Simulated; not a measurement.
The reference is SiS2 (space group Ibam, No. 72; a = 6.366 Å, b = 11.127 Å, c = 5.593 Å; made of chains). Axes: x, y, z lie along a, b, c of the conventional cell.

Method: DFT with PBE, PAW potentials and a 420 eV plane-wave cutoff, no spin-orbit coupling.

Strains are applied to the cell and any free atomic positions relax; under biaxial strain the out-of-plane vector relaxes too.

One change was made to it. Results:

The pressure (mean of the normal stresses, compression positive) goes from zero to 0.8 kbar; the band gap falls by 0.07 eV (3.10 eV → 3.03 eV); the energy increases by 0.7 meV/atom.

**Question.** Which change produced these results?
A. biaxial strain −3.58 %, plane normal [001], relaxed out of plane
B. uniaxial strain ε_zz = +1.46 %
C. uniaxial strain ε_zz = −1.13 %

**Answer.** A, biaxial strain −3.58 %, plane normal [001], relaxed out of plane. For comparison, the band gap in the other runs: uniaxial strain ε_zz = −1.13 % gives 3.07 eV; uniaxial strain ε_zz = +1.46 % gives 3.12 eV.

A biaxial case was relaxed in a doubled cell and then solved in the primitive one. Whether these cells are dynamically stable was not tested. No dispersion term is included, though the crystal is made of layers, chains or molecules, so its spacings can come out too wide.
